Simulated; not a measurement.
Subject: the energy of configuration A over configuration B. The value is E(A) − E(B).

Cell A: a stack of composition Cr5Fe6 built on Cr (bcc, Im-3m) (100), with 5 atoms on that crystal's sites, 11 atoms, square cell of 2.86 Å (8.2 Å²), symmetry P4/mmm, 14.1 Å thick under 16 Å of vacuum, in-plane vectors held at the crystal's, which may strain the added film; planes from bottom to top: Fe × 3 | Cr × 5 | Fe × 3; spin state with PBE: large moments up on 3 and down on 3 atoms, net moment 0.0 μB a cell, k-point mesh 16×16×1.
```
CELL_PARAMETERS angstrom
      2.86415     0.00000     0.00000
      0.00000     2.86415     0.00000
      0.00000     0.00000    30.29585
ATOMIC_POSITIONS crystal
  Fe 0.00000 0.00000 0.26810
  Fe 0.50000 0.50000 0.31335
  Fe 0.00000 0.00000 0.36123
  Cr 0.50000 0.50000 0.40686
  Cr 0.00000 0.00000 0.45309
  Cr 0.50000 0.50000 0.50000
  Cr 0.00000 0.00000 0.54691
  Cr 0.50000 0.50000 0.59314
  Fe 0.00000 0.00000 0.63877
  Fe 0.50000 0.50000 0.68665
  Fe 0.00000 0.00000 0.73190
```
Directions of the spins with PBE, in the order of the atoms (0 for none or a small one): + + + 0 0 0 0 0 - - -. The Cr next to the lower Fe film carries −0.32 μB.

Cell B: a stack of composition Cr5Fe6 built on Cr (bcc, Im-3m) (100), with 5 atoms on that crystal's sites, 11 atoms, square cell of 2.86 Å (8.2 Å²), symmetry P4/mmm, 14.1 Å thick under 16 Å of vacuum, in-plane vectors held at the crystal's, which may strain the added film; planes from bottom to top: Fe × 3 | Cr × 5 | Fe × 3; spin state with PBE: large moments up on 6 and down on 1 atoms, net moment 14.1 μB a cell, k-point mesh 16×16×1.
```xyz
11
Lattice="2.8642 0.0000 0.0000 0.0000 2.8642 0.0000 0.0000 0.0000 30.2959" Properties=species:S:1:pos:R:3 pbc="T T T"
Fe     0.0000     0.0000     8.0941
Fe     1.4321     1.4321     9.4592
Fe     0.0000     0.0000    10.9149
Cr     1.4321     1.4321    12.3049
Cr     0.0000     0.0000    13.7168
Cr     1.4321     1.4321    15.1479
Cr     0.0000     0.0000    16.5791
Cr     1.4321     1.4321    17.9910
Fe     0.0000     0.0000    19.3809
Fe     1.4321     1.4321    20.8366
Fe     0.0000     0.0000    22.2017
```
Directions of the spins with PBE, in the order of the atoms (0 for none or a smaller one): + + + 0 0 - 0 0 + + +. The Cr next to the lower Fe film carries −0.83 μB.

Plane-wave PAW calculations with the program, its default PAW set, cutoff 420 eV. The structures are at rest with PBE, within the held lattices. Neutral cells; Fermi-Dirac smearing of at most 0.10 eV in the solids, energies taken to zero width. A dispersion term (D3(BJ), or D4 for r2SCAN) was computed beside these levels and is taken off wherever the name lacks it. Static lattices, no vibrational contributions. Cells are local rest points, mostly with their start's symmetry. No search over spin orders was made beyond those shown. Values are for these cell sizes. Cell A has symmetry P4/mmm and got no random move, so less symmetric positions, which may lie lower, weren't tried. Cell B has symmetry P4/mmm and got no random move, so less symmetric positions, which may lie lower, weren't tried.

### Question
Predict the value from PBE.

### Answer
0.13 eV for A less B, so B lies lower.
